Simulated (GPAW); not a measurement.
## GPAW on DyCu (P4mm, 2 atoms in the cell)

A self-consistent loop that failed, and attempts to fix it. Method: DFT LDA (Perdew-Wang 92), plane waves, GPAW PAW datasets LDA (gpaw-data 1.0.1).

Input as run:

```python
from ase import Atoms
from ase.units import GPa
from gpaw import GPAW

atoms = Atoms(['Dy', 'Cu'],
              cell=[[3.453260, 0.000000, 0.000000],
                    [0.000000, 3.453260, 0.000000],
                    [0.000000, 0.000000, 3.453260]],
              positions=[[0.000000, 0.000000, 0.050000],
                         [1.726630, 1.726630, 1.726630]],
              pbc=True)

atoms.set_initial_magnetic_moments([5.0, 0.0])

calc = GPAW(spinpol=True,
            mode={'name': 'pw', 'ecut': 800},
            xc='LDA',
            kpts={'size': (4, 4, 4), 'gamma': True},
            occupations={'name': 'fermi-dirac', 'width': 0.1},
            nbands=-6,
            convergence={'forces': 0.001},
            symmetry={'symmorphic': False, 'tolerance': 0.0005},
            maxiter=150)

atoms.calc = calc

energy = atoms.get_potential_energy()
print('Energy (eV):', round(energy, 6))
forces = atoms.get_forces()
print('Forces (eV/Ang):')
print(forces.round(5))
stress = atoms.get_stress()
print('Stress (GPa, Voigt):', (stress / GPa).round(4))
```

Log, with long lists cut:

```
     iter     time        total  log10-change:         magmom
                         energy   eigst   dens  force
iter:   1 --:--:--   -36.621505                          +4.8427
iter:   2 --:--:--   -10.583910   +0.17  -1.07           +1.9530
iter:   3 --:--:--   -11.048071   -1.60  -1.50           +3.3848
iter:   4 --:--:--   -11.199081   -1.54  -1.67           +4.7365
iter:   5 --:--:--   -11.178160   -1.41  -1.71           +4.9737
   [... 7 lines left out ...]
iter:  13 --:--:--   -10.864989   -3.60  -2.10           +5.2395
iter:  14 --:--:--   -10.828694   -2.45  -2.93           +2.9668
iter:  15 --:--:--   -10.930320   -2.95  -1.79           +4.5325
iter:  16 --:--:--   -10.934128   -4.57  -2.19           +4.3124
   [... lines left out ...]
iter: 149 --:--:--   -10.899350c  -4.11  -2.86           +4.6359
iter: 150 --:--:--   -10.900051c  -4.11  -2.85           +4.6561

Did not converge!

Here are some tips:

1) Make sure the geometry and spin-state is physically sound.
2) Use less aggressive density mixing.
3) Solve the eigenvalue problem more accurately at each scf-step.
4) Use a smoother distribution function for the occupation numbers.
5) Try adding more empty states.
6) Use enough k-points.
7) Don't let your structure optimization algorithm take too large steps.
8) Solve the Poisson equation more accurately.
9) Better initial guess for the wave functions.

See details here:

    https://gpaw.readthedocs.io/documentation/convergence.html
Traceback (most recent call last):
   [... frames left out ...]
gpaw.KohnShamConvergenceError: Did not converge!  See text output for help.
```

Q: Which changes of the SCF settings fix it?

A: Of the five changes tried, only this one brought convergence: occupations.width: 0.1 eV → 0.2 eV.

| change | ending | iterations | free energy with smearing entropy (eV/atom) | net moment (μB/atom) |
|---|---|---|---|---|
| eigensolver: default → rmm-diis | not converged | 150 | – | – |
| mixer.beta: default → 0.1 | not converged | 150 | – | – |
| mixer.beta: default → 0.05; mixer.weight: default → 10 | not converged | 150 | – | – |
| mixer.method: default → separate | not converged | 150 | – | – |
| occupations.width: 0.1 eV → 0.2 eV | converged | 103 | -5.7918 | 2.33 |

The wider smearing changes the energy strongly: per cell, the free energy is -11.584 eV, but -11.087 eV when extrapolated to zero width. Plain LDA, without a Hubbard U or spin–orbit coupling, also describes the open 4f shell of Dy poorly, so the converged energy and moment show that the loop closed, not what the real material does.

The starting cell comes from a database of computed structures (which also holds hypothetical and non-ambient phases and stackings), without a prior relaxation at this level. Its lattice was rescaled by up to half a per cent. One atom was moved a little off its site on purpose.
